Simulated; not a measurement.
## AlAs under load (space group I-4m2): band-edge transport data

Input:

```yaml
crystal:
  lattice:
    - [0.00000, 2.90588, 2.76602]
    - [2.90588, 0.00000, 2.76602]
    - [2.90588, 2.90588, 0.00000]
  atoms:
    - { symbol: Al, position: [0.00000, 0.00000, 0.00000] }
    - { symbol: As, position: [0.25000, 0.25000, 0.25000] }
```

Computed with PBE with spin-orbit coupling, rigid bands (plane waves, PAW). Condition of this run: biaxial stress in (001) of -2.4 GPa (compression positive) (the target of the relaxation). Cell: cell and atoms relaxed with PBEsol, then loaded as said.

The band gap is 1.15 eV, the electron conductivity mass (300 K, dilute) is 0.28 (x), 0.28 (y), 1.02 (z) mₑ and the hole conductivity mass (300 K, dilute) is 0.54 (x), 0.54 (y), 0.26 (z) mₑ. The effective density of states N_c (300 K) is 7.1e18 cm⁻³. The effective density of states N_v (300 K) is 5.7e18 cm⁻³, the density-of-states mass, electrons is 0.43 mₑ and the density-of-states mass, holes is 0.37 mₑ. The Seebeck coefficient, n-type 1e19 cm⁻³, 300 K is -195 μV/K and the best n-type power factor at 300 K for τ = 10 fs (best axis; densities from 1e16 to 1e21 cm⁻³ tried, whether or not they can be reached) is 6.9 μW/(cm·K²) at 3e20 cm⁻³. The Seebeck coefficient, p-type 1e19 cm⁻³, 300 K is 220 μV/K.

Rigid bands; masses and Seebeck coefficients take one relaxation time τ for all states and one kind of carrier; polarons and phonon drag are left out. Geometry: cell and atoms relaxed with PBEsol.
